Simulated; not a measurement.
Unnamed-code run on Bi (P-1, 2 atoms in the cell): self-consistent single point.

Computed with PBE (plane waves, PAW; the unnamed code).

The change in words: atoms moved at random. Reference geometry:
```
Bi
1.0
    4.22706    -2.30844     0.00000
    4.22706     2.30844     0.00000
    2.96639     0.00000     3.79440
Bi
2
Cartesian
  2.67240   0.00000   0.88789
  8.74811   0.00000   2.90651
```

Reference input (self-consistent single point, DFT, PBE, plane waves, default PAW files): basis.ecutwfc = 30.9 Ry; kpoints.mp_grid.grid = 9 9 9; hamiltonian.xc = pbe; hamiltonian.pseudopotentials = {kind: paw} (the program's default PAW files); scf.occupations.method = gaussian; scf.occupations.width = 0.02 Ry. This run's input differs from it in these lines:

Unnamed-code input:
```diff
@@ -6,4 +6,4 @@
   atoms:
-    - { symbol: Bi, position: [0.234000, 0.234000, 0.234000] }
-    - { symbol: Bi, position: [0.766000, 0.766000, 0.766000] }
+    - { symbol: Bi, position: [0.240890, 0.236591, 0.230921] }
+    - { symbol: Bi, position: [0.759110, 0.763409, 0.769079] }
 basis:
```

Output, abridged:

```
SCF iter   1: F=—  HF=-24793.105386 eV  |F-HF|=—  |Δ(HF+E_count)|=         —  Δρ=1.26e-3  dr2=1.03e-3  ethr=1.77e-3  ⟨swp⟩=5.4  Hψ=30013  notcnv=0
all-band conjugate gradients solve this SCF's bands
preconditioner: auto → Kerker (q_TF=auto, 2.347 Å⁻¹)
SCF iter   2: F=—  HF=-24793.104891 eV  |F-HF|=—  |Δ(HF+E_count)|=   4.95e-4  Δρ=7.86e-4  dr2=3.94e-4  ethr=3.42e-6  ⟨swp⟩=2.7  Hψ=16019  notcnv=0
SCF iter   3: F=—  HF=-24793.105052 eV  |F-HF|=—  |Δ(HF+E_count)|=   1.60e-4  Δρ=2.94e-4  dr2=5.97e-5  ethr=1.31e-6  ⟨swp⟩=2.0  Hψ=12413  notcnv=0
SCF iter   4: F=—  HF=-24793.105076 eV  |F-HF|=—  |Δ(HF+E_count)|=   2.39e-5  Δρ=1.29e-4  dr2=1.67e-5  ethr=1.99e-7  ⟨swp⟩=2.0  Hψ=9800  notcnv=0
SCF iter   5: F=—  HF=-24793.105079 eV  |F-HF|=—  |Δ(HF+E_count)|=   3.82e-6  Δρ=3.70e-5  dr2=1.57e-6  ethr=5.58e-8  ⟨swp⟩=3.0  Hψ=12521  notcnv=0
SCF iter   6: F=—  HF=-24793.105080 eV  |F-HF|=—  |Δ(HF+E_count)|=   4.90e-7  Δρ=1.08e-5  dr2=1.08e-7  ethr=5.23e-9  ⟨swp⟩=2.0  Hψ=8766  notcnv=0
SCF iter   7: F=-24793.105080 eV  HF=-24793.105080 eV  |F-HF|=3.66e-9  |Δ(HF+E_count)|=   6.80e-8  Δρ=2.67e-6  dr2=8.99e-9  ethr=3.33e-10  ⟨swp⟩=6.2  Hψ=34282  notcnv=0
SCF 1 converged in 7 iterations: F = -24793.105080 eV  dr2 = 8.99e-9
Free energy (F): -24793.105080 eV
Internal energy: -24793.094365 eV  (E = F + TS)
E sigma→0 (E₀):  -24793.099722 eV
Entropy (-TS):   -0.010715 eV (-5.358 meV/atom)
Fermi energy:    9.016649 eV
--- Forces (eV/Å), atoms counted from 1 ---
  atom   1  Bi    -0.19118659     0.03014589    -0.01175730
  atom   2  Bi     0.19118659    -0.03014589     0.01175730
--- Stress (GPa, compression-positive) ---
       -0.983510       0.171999       0.412886
        0.171999      -0.615407       0.165931
        0.412886       0.165931      -0.673090
  P = ⅓ Tr σ = -0.7573 GPa (-7.573 kbar)
  The stress holds the Pulay correction. Without it, at fixed plane waves, as pw.x and ABINIT print it: P = -0.7850 GPa
```

The run converged in 7 iterations. Against the reference run the free energy rises by 3.6 meV/atom, the pressure goes from -0.35 to -0.76 GPa and the largest force goes from 0.021 to 0.194 eV/Å.

The starting cell has typed, rounded lattice constants, without a prior relaxation at this level. Its lattice was rescaled by a random factor within 2.5 % of one. For this run, on top of that: atoms moved at random. The unnamed code's pressure includes its estimate of the finite-basis (Pulay) stress.
